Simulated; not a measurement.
Cell and atoms of liquid or glassy (it is in mid-quench) Te24O36: The frame is taken from the quench, at a set temperature of 1522 K (mean kinetic temperature of the ramp that ends there 1641 K), run with the CHGNet potential and a short-range wall. O atoms were pushed apart under 1.9 Å during the dynamics, to hinder bonds among them. The volume is set by the preparation, not predicted. It is a model cell: composition and starting density were chosen by hand, and all elements were melted together. Formal charges leave 24 electrons over. Levels lie close to the Fermi energy in this frame, and no moments were tried. The stretch lasted under a few ps.

```yaml
crystal:
  lattice:
    - [10.16806, 0.00000, 0.00000]
    - [0.00000, 10.16806, 0.00000]
    - [0.00000, 0.00000, 10.16806]
  atoms:
    - { symbol: Te, position: [0.94083, 0.57445, 0.70359] }
    - { symbol: Te, position: [0.24353, 0.23203, 0.89206] }
    - { symbol: Te, position: [0.33887, 0.92570, 0.04398] }
    - { symbol: Te, position: [0.84367, 0.20103, 0.40920] }
    - { symbol: Te, position: [0.27995, 0.99609, 0.60774] }
    - { symbol: Te, position: [0.53717, 0.03924, 0.35908] }
    - { symbol: Te, position: [0.34692, 0.65333, 0.28052] }
    - { symbol: Te, position: [0.24655, 0.75207, 0.72913] }
    - { symbol: Te, position: [0.50430, 0.41272, 0.72554] }
    - { symbol: Te, position: [0.59502, 0.43674, 0.41953] }
    - { symbol: Te, position: [0.96614, 0.01827, 0.61015] }
    - { symbol: Te, position: [0.86164, 0.43572, 0.06867] }
    - { symbol: Te, position: [0.21763, 0.21890, 0.31059] }
    - { symbol: Te, position: [0.19649, 0.40866, 0.52611] }
    - { symbol: Te, position: [0.83892, 0.85683, 0.92763] }
    - { symbol: Te, position: [0.60791, 0.77960, 0.22276] }
    - { symbol: Te, position: [0.55815, 0.68230, 0.88794] }
    - { symbol: Te, position: [0.15790, 0.47121, 0.16142] }
    - { symbol: Te, position: [0.96443, 0.64266, 0.37337] }
    - { symbol: Te, position: [0.03982, 0.95440, 0.27111] }
    - { symbol: Te, position: [0.66967, 0.82176, 0.56013] }
    - { symbol: Te, position: [0.86410, 0.21773, 0.78530] }
    - { symbol: Te, position: [0.62033, 0.02780, 0.89231] }
    - { symbol: Te, position: [0.53813, 0.36803, 0.09959] }
    - { symbol: O, position: [0.30193, 0.80034, 0.53270] }
    - { symbol: O, position: [0.34315, 0.11430, 0.04822] }
    - { symbol: O, position: [0.23222, 0.00302, 0.79920] }
    - { symbol: O, position: [0.27840, 0.65088, 0.09974] }
    - { symbol: O, position: [0.55464, 0.48537, 0.23792] }
    - { symbol: O, position: [0.95798, 0.75662, 0.79366] }
    - { symbol: O, position: [0.44626, 0.49627, 0.55004] }
    - { symbol: O, position: [0.33836, 0.30923, 0.74282] }
    - { symbol: O, position: [0.54313, 0.86790, 0.68627] }
    - { symbol: O, position: [0.83550, 0.69826, 0.26404] }
    - { symbol: O, position: [0.05418, 0.27822, 0.86865] }
    - { symbol: O, position: [0.20732, 0.02264, 0.30934] }
    - { symbol: O, position: [0.80855, 0.38188, 0.34589] }
    - { symbol: O, position: [0.84219, 0.46326, 0.88867] }
    - { symbol: O, position: [0.01401, 0.55449, 0.06004] }
    - { symbol: O, position: [0.58109, 0.23691, 0.39268] }
    - { symbol: O, position: [0.26622, 0.38273, 0.03021] }
    - { symbol: O, position: [0.83281, 0.60045, 0.53804] }
    - { symbol: O, position: [0.63250, 0.01696, 0.51895] }
    - { symbol: O, position: [0.11866, 0.60908, 0.61967] }
    - { symbol: O, position: [0.40812, 0.86698, 0.23077] }
    - { symbol: O, position: [0.88732, 0.10839, 0.24151] }
    - { symbol: O, position: [0.66469, 0.58943, 0.77203] }
    - { symbol: O, position: [0.09309, 0.29084, 0.17504] }
    - { symbol: O, position: [0.53461, 0.89519, 0.99933] }
    - { symbol: O, position: [0.55412, 0.75822, 0.41609] }
    - { symbol: O, position: [0.13875, 0.71913, 0.30010] }
    - { symbol: O, position: [0.35719, 0.61808, 0.81147] }
    - { symbol: O, position: [0.34698, 0.37500, 0.38018] }
    - { symbol: O, position: [0.68275, 0.96352, 0.21532] }
    - { symbol: O, position: [0.58219, 0.53229, 0.01473] }
    - { symbol: O, position: [0.68960, 0.26257, 0.08523] }
    - { symbol: O, position: [0.65958, 0.34678, 0.64402] }
    - { symbol: O, position: [0.73017, 0.70433, 0.00469] }
    - { symbol: O, position: [0.06424, 0.97212, 0.08543] }
    - { symbol: O, position: [0.01560, 0.34639, 0.49903] }
```

Level of theory: PBE, scalar-relativistic without spin-orbit coupling (plane waves to 420 eV, PAW). Sampling: the zone centre alone; Fermi-Dirac width 0.1 eV; no spin polarisation. One k-point is coarse where levels lie close to the Fermi energy, as here: forces can move by some tenths of an eV/Å on a denser mesh.

Problem. What static pressure (without the ions' kinetic part) does the frame have on this sampling and cutoff?

Solution. 5.47 GPa

Problem. What forces act on the atoms?

Solution. 
```tsv
atom	Fx	Fy	Fz
Te1	-1.16	0.19	-0.27
Te2	-2.12	-0.60	0.93
Te3	-1.80	0.15	0.21
Te4	0.44	1.86	-0.65
Te5	0.19	1.14	-0.70
Te6	-0.96	2.26	-0.79
Te7	-1.81	0.60	0.48
Te8	-0.50	-1.50	0.07
Te9	1.73	1.73	-0.44
Te10	1.92	-1.20	2.02
Te11	0.11	-0.08	0.49
Te12	-0.83	-0.78	0.14
Te13	2.28	0.35	0.47
Te14	-0.10	-0.68	-0.70
Te15	-0.07	-0.04	0.39
Te16	1.56	-0.69	-0.90
Te17	0.86	-0.84	-0.14
Te18	0.36	2.04	-0.86
Te19	2.14	-1.66	1.51
Te20	-2.03	-1.22	-2.46
Te21	0.14	0.36	1.61
Te22	0.59	-0.11	-0.47
Te23	2.13	2.28	-0.90
Te24	-1.19	-2.74	-2.60
O25	-0.24	-0.63	0.98
O26	0.87	-0.89	0.45
O27	0.59	1.01	0.08
O28	0.95	-0.09	-0.02
O29	0.25	1.34	1.69
O30	-0.09	-1.38	-0.56
O31	0.28	-0.36	2.42
O32	-0.32	-0.44	-1.05
O33	-0.12	-1.38	0.71
O34	-2.21	1.47	-1.40
O35	0.35	-0.43	-0.47
O36	0.23	-1.43	0.27
O37	-0.43	-0.73	-0.22
O38	-0.23	-0.74	-0.08
O39	1.26	0.23	0.05
O40	-0.12	0.33	-0.57
O41	0.64	0.50	-1.05
O42	0.47	0.45	1.51
O43	1.19	-0.30	-0.59
O44	0.01	0.26	0.36
O45	-0.14	0.71	-0.93
O46	0.97	0.55	1.68
O47	-0.58	0.43	-1.42
O48	-1.22	-0.93	0.22
O49	-2.03	-0.54	1.50
O50	0.85	0.28	0.05
O51	0.22	1.07	0.09
O52	0.02	0.09	-0.94
O53	-0.99	0.22	-0.68
O54	-1.54	-1.24	1.72
O55	-0.69	-0.52	-0.54
O56	-0.31	1.13	-0.23
O57	-0.88	-0.65	-0.40
O58	0.81	1.99	-0.91
O59	0.50	-0.66	1.32
O60	-0.20	0.43	0.55
```
(forces in eV/Å)
